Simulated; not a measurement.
# Several settings converged on LiI (Fm-3m, 2 atoms in the cell)

```yaml
crystal:
  lattice:
    - [0.00000, 3.02505, 3.02505]
    - [3.02505, 0.00000, 3.02505]
    - [3.02505, 3.02505, 0.00000]
  atoms:
    - { symbol: Li, position: [0.00000, 0.00000, 0.00000] }
    - { symbol: I, position: [0.50000, 0.50000, 0.50000] }
```

Base method: PBE (plane waves, PAW).

Base settings: basis.ecutwfc = 30.9 Ry; kpoints.mp_grid.grid = 7 7 7; hamiltonian.xc = pbe; hamiltonian.pseudopotentials = {kind: paw} (the program's default PAW files); scf.occupations.method = fermi_dirac; scf.occupations.width = 0.0037 Ry.

The count of work is k-points × plane waves × bands × iterations; it is no time. Core times come from one kind of shared machine, to one figure; runs under 30 s give none.

**Zone-centre phonons against the mesh**

In this ladder: scf.occupations.method = fixed; scf.occupations.width = default; phonons.method = dfpt; phonons.dielectric = true; phonons.rigid_motions = translations.

Frequencies are those of the unrelaxed cell, without the LO-TO term of polar crystals.

Only quantities that move along the ladder and can be compared are tabulated.

```csv
kpoints.mp_grid.grid,highest zone-centre frequency (cm⁻¹)
3 3 3,93.6
4 4 4,103.9
5 5 5,106.3
6 6 6,106.8
9 9 9,107.0
11 11 11,107.0
14 14 14,107.0
17 17 17,107.0
```

Coarsest kpoints.mp_grid.grid that holds the highest zone-centre frequency within 2 cm⁻¹ of the last step, with all finer ones: 5 5 5; the step before is off by 3.2 cm⁻¹.

**The size of the supercell around a displaced atom**

On LiI (Fm-3m, 4 atoms in the cell), and larger cells.

Steps: 2 x 1 x 1 supercell, one Li atom moved by 0.02 angstrom along z; 2 x 2 x 1 supercell, one Li atom moved by 0.02 angstrom along z; and so on, with the mesh thinned in proportion.

Only quantities that move along the ladder and can be compared are tabulated.

| atoms | largest change of a force by the displacement (eV/Å) | count of work / last | core time / last (rough) |
|---|---|---|---|
| 4 | 0.0158 | 0.076 | – |
| 8 | 0.0143 | 0.11 | 0.05 |
| 16 | 0.0142 | 0.19 | 0.07 |
| 24 | 0.0141 | 0.85 | 0.4 |
| 36 | 0.0138 | 1.0 | 0.4 |
| 54 | 0.0139 | 1.0 | 1 |

Smallest size that holds the largest change of a force by the displacement within 0.0005 eV/Å of the last step, with all finer ones: 8, at 0.11 of the last step's count of work and about 0.05 of the last step's time; the step before is off by 0.0019 eV/Å.

On the base run: the starting cell has typed, rounded lattice constants, without a prior relaxation at this level. Its lattice was rescaled by up to half a per cent.

Keys are those of the program.
